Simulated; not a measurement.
## Computed paths: interstitial H in bcc W, neutral cell

Defect migration in bcc W: interstitial H, neutral cell. Computed with PBE, PAW (plane waves to 420 eV).

36-site cell at the relaxed PBE lattice, a 2×2×3 k-point mesh shifted by half a step, smearing 0.10 eV, spin-restricted, no finite-size correction. Static, classical nuclei. Spin-orbit coupling is left out. Sites that were not tried may lie lower.

Barriers: single points on a 3×3×5 k-point mesh shifted by half a step at the bands' geometries.

| Route | Start site over the lowest site run (eV) | Hop (Å) | Forward barrier (eV) | Backward barrier (eV) | Neighbours at the start | Neighbours at the saddle | Saddle order | Forward, on the band's own sampling (eV) |
|---|---|---|---|---|---|---|---|---|
| a direct jump of one H atom | 0.00 | 1.12 | 0.22 | 0.22 | 4 W at 1.84 Å | 2 W at 1.77, W at 1.80 Å | not checked, on a symmetry element | 0.21 |

Paths come from CI-NEB runs.  A band can be held on a symmetry element, so unchecked saddle points there may be too high.
